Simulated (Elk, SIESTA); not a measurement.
A SIESTA input for a self-consistent single point of Lu (P-1, 2 atoms in the cell) (DFT, GGA PBEsol, numerical atomic orbitals DZP, PseudoDojo PBEsol standard norm-conserving potentials (rewritten from UPF to PSML)):

```
# files in the folder: Lu.psml (PseudoDojo PBEsol standard)
SystemName  Lu
SystemLabel lu

NumberOfAtoms                2
NumberOfSpecies              1
%block ChemicalSpeciesLabel
  1 71 Lu
%endblock ChemicalSpeciesLabel
LatticeConstant              1.0 Bohr
%block LatticeVectors
     6.648150993    0.000000000    0.000000000
    -3.324075496    5.757468268    0.000000000
     0.000000000    0.000000000   10.291599653
%endblock LatticeVectors
AtomicCoordinatesFormat      Bohr
%block AtomicCoordinatesAndAtomicSpecies
     0.004105233    3.832222696    2.588995975  1
     3.319970263    1.925245572    7.702603678  1
%endblock AtomicCoordinatesAndAtomicSpecies

XC.functional                GGA
XC.authors                   PBEsol
PAO.BasisSize                DZP
PAO.EnergyShift              0.01 Ry
MeshCutoff                   400 Ry
%block kgrid.MonkhorstPack
    7   0   0  0.0
    0   7   0  0.0
    0   0   4  0.0
%endblock kgrid.MonkhorstPack
OccupationFunction           FD
ElectronicTemperature        0.1 eV

MaxSCFIterations             150
SCF.Mixer.Method             Pulay
SCF.Mixer.Weight             0.25
SCF.Mixer.History            8
SCF.DM.Tolerance             1.0E-04
Diag.ParallelOverK           true
WriteForces                  true
```

Q: Give the Elk input for the same structure, mesh, smearing and functional.

A: This is the input that was run; spellings and numerical settings could be chosen otherwise.

```
tasks
  0

xctype
  22

tforce
  .true.

rgkmax
  8.0

gmaxvr
  18.0

lmaxapw
  10

lmaxo
  8

nxlo
  2

lorbcnd
  .true.

lradstp
  2

nrmtscf
  2.0

lmaxi
  4

swidth
  0.00367493

maxscl
  100

scale
  1.889726125

avec
    3.5180501895   -0.0000000440    0.0000000000
   -1.7590250567    3.0467208579    0.0000000000
    0.0000000000    0.0000000000    5.4460800000

atoms
  1
  'Lu.in'
  2
  0.3334220000  0.6656090000  0.2515640000    0.0 0.0 0.0
  0.6665780000  0.3343910000  0.7484360000    0.0 0.0 0.0

ngridk
  7 7 4
```

Basis settings and potentials, where a program has them, do not carry over. This input uses DFT, PBEsol, all-electron FP-LAPW, Elk's shipped species files, APW+lo basis with extra local orbitals.

The starting cell comes from a database of computed structures (which also holds hypothetical and non-ambient phases and stackings), without a prior relaxation at this level. Its atoms were displaced at random from the sites of space group no. 194.
